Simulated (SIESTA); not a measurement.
## SIESTA run on Si2W (P1, 3 atoms in the cell): self-consistent single point

Computed with GGA PBE, numerical atomic orbitals DZP, PseudoDojo PBE standard norm-conserving potentials (rewritten from UPF to PSML) (SIESTA 5.4.2).

Input as run:

```
# files in the folder: Si.psml W.psml (PseudoDojo PBE standard)
SystemName  Si2W
SystemLabel si2w

NumberOfAtoms                3
NumberOfSpecies              2
%block ChemicalSpeciesLabel
  1 14 Si
  2 74 W
%endblock ChemicalSpeciesLabel
LatticeConstant              1.0 Ang
%block LatticeVectors
    -1.607365000    1.607365000    3.901030000
     1.607365000   -1.607365000    3.901030000
     1.607365000    1.607365000   -3.901030000
%endblock LatticeVectors
AtomicCoordinatesFormat      Ang
%block AtomicCoordinatesAndAtomicSpecies
     0.012457079   -0.005326808    2.615890281  1
    -0.010664867   -0.001563966    5.199483934  1
    -0.001795427    0.006890774   -0.013314215  2
%endblock AtomicCoordinatesAndAtomicSpecies

XC.functional                GGA
XC.authors                   PBE
PAO.BasisSize                DZP
PAO.EnergyShift              0.01 Ry
MeshCutoff                   350 Ry
%block kgrid.MonkhorstPack
    7   0   0  0.0
    0   7   0  0.0
    0   0   9  0.0
%endblock kgrid.MonkhorstPack
OccupationFunction           FD
ElectronicTemperature        1160.45 K

MaxSCFIterations             150
SCF.Mixer.Method             Broyden
SCF.Mixer.Weight             0.25
SCF.Mixer.History            8
SCF.DM.Tolerance             1.0E-04
Diag.ParallelOverK           true
WriteForces                  true
```

Output (repeated stretches shortened):

```
reinit: Reading from file input.fdf

reinit: System Name: Si2W
reinit: System Label: si2w

coor:   Atomic-coordinates input format  =     Cartesian coordinates
coor:                                          (in Angstroms)

siesta: Atomic coordinates (Bohr) and species
siesta:      0.02354  -0.01007   4.94332  1        1
siesta:     -0.02015  -0.00296   9.82560  1        2
siesta:     -0.00339   0.01302  -0.02516  2        3

siesta: System type = bulk

initatomlists: Number of atoms, orbitals, and projectors:      3    45    68

siesta: ******************** Simulation parameters ****************************
redata: Spin configuration                          = none
redata: Time-Reversal Symmetry                      = T
redata: Number of Atomic Species                    =        2
redata: Mesh Cutoff                                 =   350.0000 Ry
redata: Net charge of the system                    =     0.0000 |e|
redata: Min. number of SCF Iter                     =        0
redata: Max. number of SCF Iter                     =      150
redata: SCF convergence failure will abort job
redata: SCF mix quantity                            = Hamiltonian
redata: Mix DM or H after convergence               =   F
redata: Recompute H after scf cycle                 =   F
redata: Mix DM in first SCF step                    =   T
redata: No kicks to SCF
redata: DM Mixing Weight for Kicks                  =     0.5000
redata: Require Harris convergence for SCF          =   F
redata: Harris energy tolerance for SCF             =     0.000100 eV
redata: Require DM convergence for SCF              =   T
redata: DM tolerance for SCF                        =     0.000100
redata: Require EDM convergence for SCF             =   F
redata: EDM tolerance for SCF                       =     0.001000 eV
redata: Require H convergence for SCF               =   T
redata: Hamiltonian tolerance for SCF               =     0.001000 eV
redata: Require (free) Energy convergence for SCF   =   F
redata: (free) Energy tolerance for SCF             =     0.000100 eV
redata: Using DFT-D3 dispersion                     =   F
redata: Using Saved Data (generic)                  =   F
redata: Method of Calculation                       = Diagonalization
redata: Electronic Temperature                      =  1160.4500 K
redata: Number of TDED substeps                     =        3
redata: Dynamics option                             = Single-point calculation
redata: Save all siesta data in one NC              =   F
redata: ***********************************************************************

%block SCF.Mixers
  Broyden
%endblock SCF.Mixers

%block SCF.Mixer.Broyden
  # Mixing method
  method broyden

  # Mixing options
  weight 0.2500
  weight.linear 0.2500
  weight.prime 0.2500
  history 8
%endblock SCF.Mixer.Broyden

DM_history_depth set to one: no extrapolation allowed by default for geometry relaxation
Size of DM history Fstack: 1
Total number of electrons:    22.000000
Total ionic charge:    22.000000

* ProcessorY, Blocksize:    1  46

* Orbital distribution balance (max,min):    45    45

 Kpoints in:          245 . Kpoints trimmed:          221

siesta: k-grid: Number of k-points = 221
siesta: k-points from Monkhorst-Pack grid
siesta: k-cutoff (effective) =    13.533 Ang
siesta: k-point supercell and displacements
siesta: k-grid:     7     0     0      0.000
siesta: k-grid:     0     7     0      0.000
siesta: k-grid:     0     0     9      0.000

diag: Algorithm                                     = D&C
diag: Parallel over k                               =   F
diag: Use parallel 2D distribution                  =   F
diag: Parallel block-size                           = 46
diag: Parallel distribution                         =     1 x     1
diag: Used triangular part                          = Lower
diag: Absolute tolerance                            =  0.100E-15
diag: Orthogonalization factor                      =  0.100E-05
diag: Memory factor                                 =  1.0000

superc: Internal auxiliary supercell:     7 x     7 x     9  =     441
superc: Number of atoms, orbitals, and projectors:   1323  19845  29988

                        Single-point calculation

superc: Internal auxiliary supercell:     7 x     7 x     9  =     441
superc: Number of atoms, orbitals, and projectors:   1323  19845  29988

outcell: Unit cell vectors (Ang):
       -1.607365    1.607365    3.901030
        1.607365   -1.607365    3.901030
        1.607365    1.607365   -3.901030

outcell: Cell vector modules (Ang)   :    4.515006    4.515006    4.515006
outcell: Cell angles (23,13,12) (deg):    138.2899    138.2899     60.4593
outcell: Cell volume (Ang**3)        :     40.3152
new_DM -- step:     1
Initializing Density Matrix...

Attempting to read DM from file... Failed...
DM filled with atomic data:

InitMesh: MESH = 48 x 48 x 36 = 82944
InitMesh: Mesh cutoff (required, used) =   350.000   489.710 Ry

stepf: Fermi-Dirac step function

        iscf     Eharris(eV)        E_KS(eV)     FreeEng(eV)     dDmax    Ef(eV) dHmax(eV)
   scf:    1    -2268.727566    -2290.695938    -2290.720100  1.772338 -3.070911 10.860323
   scf:    2    -2295.500454    -2294.121276    -2294.131624  0.207464 -3.745493  1.990109
   scf:    3    -2294.230022    -2294.188774    -2294.198552  0.036443 -3.850741  0.689147
   scf:    4    -2294.223622    -2294.208649    -2294.218823  0.063545 -3.902967  0.211247
   scf:    5    -2294.210361    -2294.209893    -2294.220044  0.019484 -3.934940  0.087967
   scf:    6    -2294.210059    -2294.210118    -2294.220357  0.001885 -3.927987  0.012042
   scf:    7    -2294.210132    -2294.210126    -2294.220362  0.000176 -3.928874  0.004092
   scf:    8    -2294.210124    -2294.210125    -2294.220362  0.000098 -3.929033  0.003409
   scf:    9    -2294.210124    -2294.210125    -2294.220362  0.000066 -3.929190  0.002408
   scf:   10    -2294.210126    -2294.210125    -2294.220362  0.000040 -3.929410  0.000547

SCF Convergence by DM+H criterion
max |DM_out - DM_in|         :     0.0000398211
max |H_out - H_in|      (eV) :     0.0005466200
SCF cycle converged after 10 iterations

Using DM_out to compute the final energy and forces

siesta: E_KS(eV) =            -2294.2101

siesta: E_KS - E_eggbox =     -2294.2101

siesta: Atomic forces (eV/Ang):
     1   -0.157671    0.081049   -0.197145
     2    0.123370    0.028715   -0.101656
     3    0.034138   -0.109277    0.300079
   Tot   -0.000164    0.000487    0.001278
   Max    0.300079
   Res    0.149007    sqrt( Sum f_i^2 / 3N )
   Max    0.300079    constrained

Stress tensor Voigt[x,y,z,yz,xz,xy] (kbar):      -53.51      -53.36      -84.81        0.60       -1.42        0.56
(Free)E + p*V (eV/cell)    -2292.6126
Target enthalpy (eV/cell)    -2294.2204

siesta: Program's energy decomposition (eV):
siesta: Ebs     =      -536.440491
siesta: Eions   =      4126.022907
siesta: Ena     =      1306.662032
siesta: Ekin    =       646.786375
siesta: Enl     =       370.828592
siesta: Eso     =         0.000000
siesta: Edftu   =         0.000000
siesta: DEna    =        46.681757
siesta: DUscf   =         0.980516
siesta: DUext   =         0.000000
siesta: Ex      =      -497.686994
siesta: Ec      =       -42.439497
siesta: Exc     =      -540.126491
siesta: Eharris =     -2294.210126
siesta: Etot    =     -2294.210125
siesta: FreeEng =     -2294.220362

siesta: Atomic forces (eV/Ang):
siesta:      1   -0.157671    0.081049   -0.197145
siesta:      2    0.123370    0.028715   -0.101656
siesta:      3    0.034138   -0.109277    0.300079
siesta: ----------------------------------------
siesta:    Tot   -0.000164    0.000487    0.001278

siesta: Stress tensor (static) (eV/Ang**3):
siesta:    -0.033399    0.000351   -0.000886
siesta:     0.000351   -0.033305    0.000377
siesta:    -0.000886    0.000377   -0.052936

siesta: Cell volume =         40.315152 Ang**3

siesta: Pressure (static):
siesta:                Solid            Molecule  Units
siesta:           0.00043434          0.00052945  Ry/Bohr**3
siesta:           0.03987967          0.04861218  eV/Ang**3
siesta:          63.89427735         77.88529906  kBar
```

The run converged in 10 iterations.

The starting cell comes from a database of computed structures (which also holds hypothetical and non-ambient phases and stackings), without a prior relaxation at this level. Its atoms were displaced at random from the sites of space group no. 139. Spin polarisation is off. Values carry the incompleteness of an atom-centred basis. With a pressure of about 6 GPa the cell is away from its equilibrium volume at this level.

Cost on one core of a shared machine: roughly 80 s.
